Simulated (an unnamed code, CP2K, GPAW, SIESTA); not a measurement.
# Code comparison for BaSnO3 (Pm-3m, 5 atoms in the cell)

Band-structure calculation.

```xyz
5
Lattice="4.1422 0.0000 0.0000 0.0000 4.1422 0.0000 0.0000 0.0000 4.1422" Properties=species:S:1:pos:R:3 pbc="T T T"
Ba     2.0711     2.0711     2.0711
Sn     0.0000     0.0000     0.0000
O      0.0000     2.0711     0.0000
O      2.0711     0.0000     0.0000
O      0.0000     0.0000     2.0711
```

Shared settings, as the unnamed code writes them: kpoints.mp_grid.grid = 4 4 4; scf.occupations.method = fermi_dirac; scf.occupations.width = 0.05 eV. Potentials and cutoffs stand in the table.

```csv
code,model,gap along the path (eV),smallest direct gap (eV),cutoff
SIESTA,"GGA PBE, numerical atomic orbitals DZP, PseudoDojo PBE standard norm-conserving potentials (rewritten from UPF to PSML)",0.34,0.88,grid 400 Ry
GPAW,"PBE, GPAW PAW datasets PBE (gpaw-data 1.0.1)",0.77,1.28,950 eV
CP2K,"PBE, GPW, DZVP-MOLOPT-SR-GTH basis, GTH-PBE potentials (GTH_POTENTIALS)",0.46,0.92,grid 500 Ry
unnamed code,"PBE, PAW files",0.77,1.26,default
```

The spread over the programs that give each value: gap along the path within 0.43 eV; smallest direct gap within 0.40 eV.

SIESTA and CP2K use small atom-centred bases, whose incompleteness enters pressures, forces and empty levels differently from a plane-wave cutoff.

In the gap along the path, CP2K and SIESTA stand apart from the plane-wave programs.

The starting cell comes from a database of computed structures (which also holds hypothetical and non-ambient phases and stackings), without a prior relaxation at this level. Its lattice was rescaled by a random factor within 2.5 % of one.

Left out of this page: Quantum ESPRESSO, Elk and FLEUR (not drawn, or without a comparable value); ABINIT (failed or unconverged).

Keys are those of the unnamed code.
